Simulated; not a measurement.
Worked example: relaxation of the atoms of zinc-blende MgSe (F-43m, lowered to R3m by the moved atom; 2 atoms in the cell) in the unnamed code.

Computed with LDA (PW92), default PAW files made with PBE (plane waves; the unnamed code).

The change in words: one atom moved by 0.15 angstrom; relax: default → atoms; relax.f_tol: default → 0.1 eV/Å. Reference geometry:
```
CELL_PARAMETERS angstrom
      0.00000     2.95409     2.95409
      2.95409     0.00000     2.95409
      2.95409     2.95409     0.00000
ATOMIC_POSITIONS crystal
  Mg 0.00000 0.00000 0.00000
  Se 0.25000 0.25000 0.25000
```

Reference input (self-consistent single point, DFT, LDA (PW92), plane waves, default PAW files made with PBE): basis.ecutwfc = 420 eV; kpoints.mp_grid.grid = 7 7 7; hamiltonian.xc = lda; hamiltonian.pseudopotentials = {kind: paw} (the program's default PAW files); scf.occupations.method = fermi_dirac; scf.occupations.width = 0.05 eV. This run's input differs from it in these lines:

```diff
@@ -7,3 +7,3 @@
   atoms:
-    - { symbol: Mg, position_ang: [0.00000000, 0.00000000, 0.00000000] }
+    - { symbol: Mg, position_ang: [0.08660196, 0.08660196, 0.08660196] }
     - { symbol: Se, position_ang: [1.47704250, 1.47704250, 1.47704250] }
@@ -18,2 +18,4 @@
   occupations: { method: fermi_dirac, width: 0.05 }
+relax:
+  f_tol: 0.1
 output:
```

Output, abridged:

```
   [... SCF lines of the steps left out ...]
relax step   1: F+E_penalty+E_count = -7287.26582374 eV  Δ(F+E_penalty+E_count) = +0.000e0 eV  max|allowed force component| = 5.763e-1 eV/Å  Δτ_max = 0.0000 Å  (6 SCF iters, dr2 threshold 1.00e-4 eV, accepted)
relax step   2: F+E_penalty+E_count = -7287.32401196 eV  Δ(F+E_penalty+E_count) = -5.819e-2 eV  max|allowed force component| = 1.982e-1 eV/Å  Δτ_max = 0.0444 Å  (4 SCF iters, dr2 threshold 2.08e-5 eV, accepted)
relax step   3: F+E_penalty+E_count = -7287.33414085 eV  Δ(F+E_penalty+E_count) = -1.013e-2 eV  max|allowed force component| = 1.617e-3 eV/Å  Δτ_max = 0.0303 Å  (6 SCF iters, accepted)
the relaxation is at rest under the 6 symmetry operations that the run kept from its start: a minimum is not shown …
Free energy (F): -7287.334141 eV
Internal energy: -7287.334141 eV  (E = F + TS)
E sigma→0 (E₀):  -7287.334141 eV
Fermi energy:    5.383140 eV
--- Forces (eV/Å), atoms counted from 1 ---
  atom   1  Mg    -0.00162707    -0.00162707    -0.00162707
  atom   2  Se     0.00160761     0.00160761     0.00160761
--- Stress (GPa, compression-positive) ---
       -0.910208       0.005723       0.005723
        0.005723      -0.910208       0.005723
        0.005723       0.005723      -0.910208
  P = ⅓ Tr σ = -0.9102 GPa (-9.102 kbar)
  The stress holds the Pulay correction. Without it, at fixed plane waves, as pw.x and ABINIT print it: P = -0.9258 GPa
--- Relaxed structure (3 steps of the walk, 3 accepted, 0 SCFs on fresh bases) ---
  F+E_penalty+E_count = -7287.33414085 eV   max|allowed force component| = 1.617e-3 eV/Å
  atoms:
    - { symbol: Mg, position: [0.007356803593499779, 0.007356803593499777, 0.0073568035934997765] }
    - { symbol: Se, position: [0.25730119710722477, 0.25730119710722477, 0.25730119710722477] }
```

The run converged.  The full log also holds: “iter 4 did not close the SCF: its close was put off for the readings that it lacked (scf_convergence_deferred on its scf_iter line)”.

Summary of the result:
| Item | Result |
|---|---|
| Free energy E − TS (on the zero of these files) | -7287.3341 eV |
| Top of the valence band (on the code's own zero) | 4.10 eV |
| Gap on the k-point mesh | 2.46 eV |
| Pressure | -0.91 GPa |
| Largest force (vector length) | 0.003 eV/Å |
| Relaxation steps | 3 |

The starting cell comes from a database of computed structures (which also holds hypothetical and non-ambient phases and stackings), without a prior relaxation at this level. Its lattice was rescaled by up to half a per cent. For this run, on top of that: one atom moved by 0.15 angstrom. The atoms return to the zinc-blende arrangement within the force tolerance, at a fixed cell. The relaxation keeps the symmetry of its start, so it does not by itself show that its end is a minimum. The unnamed code's pressure includes its estimate of the finite-basis (Pulay) stress.

Keys are those of the unnamed code.
